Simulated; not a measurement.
A calculation on L1₀ (CuAu-type) FePt returned lattice constant a 2.706 Å, lattice parameter c 3.729 Å, formation enthalpy -0.202 eV/atom, magnetic moment on the Fe site 2.93 μB.

For reference: lattice constant a 2.727 Å (measured, room temperature, not corrected to a static lattice, P4/mmm two-atom cell, a_fct/√2; as tabulated in Sawada et al. (2023), arXiv:2212.12065); lattice parameter c 3.726 Å (measured, room temperature, no zero-point or thermal correction, 0.1 GPa; as tabulated in Sawada et al. (2023), arXiv:2212.12065); formation enthalpy -0.238 ± 0.02 eV/atom (measured, 298 K, copied from a table, unchecked, no zero-point or thermal correction; as tabulated in Wang et al. (2021), doi:10.1038/s41598-021-94550-5).

Task: Which level of theory produced these numbers?
A. PBE0
B. PBE-D4
C. B3LYP (VWN-RPA form)
D. HSE06

Result: B, PBE-D4

The others give: B3LYP (VWN-RPA form) 2.791 Å, 3.782 Å, -0.489 eV/atom, 3.43 μB; PBE0 2.753 Å, 3.736 Å, -0.549 eV/atom, 3.52 μB; HSE06 2.748 Å, 3.750 Å, -0.531 eV/atom, 3.52 μB.

Unless a cell is named, each level is at its own relaxed cell (B3LYP (VWN-RPA form) 14.72, HSE06 14.16, PBE-D4 13.66, PBE0 14.16 Å³/atom).

Spin-polarised runs: B3LYP (VWN-RPA form) (parallel moments), PBE0 (parallel moments), HSE06 (parallel moments), PBE-D4 (parallel moments).

The program's density-functional and Hartree–Fock values are scalar-relativistic unless marked +SOC, with PAW data made under PBE.
